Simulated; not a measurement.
Zinc-blende LiH (model structure): properties by level of theory

```tsv
level (code)	equilibrium lattice constant a (Å)	formation enthalpy (eV/atom)
LDA	…	…
PBE	4.287	-0.369
PBEsol	4.257	-0.381
r²SCAN	4.293	-0.418
HSE06	…	-0.400
```

Fill in the missing entries.


- LDA, equilibrium lattice constant a (Å): 4.180
- LDA, formation enthalpy (eV/atom): -0.475
- HSE06, equilibrium lattice constant a (Å): 4.272

Caveats: hybrids on metals are sensitive to the k mesh and can open a false gap (HSE06). The program's density-functional and Hartree–Fock values are scalar-relativistic unless marked +SOC, with PAW data made under PBE.

A model structure was made by putting elements into a prototype or built by hand; it is no filed structure, need not be a known phase, and can be a saddle point held by its symmetry.
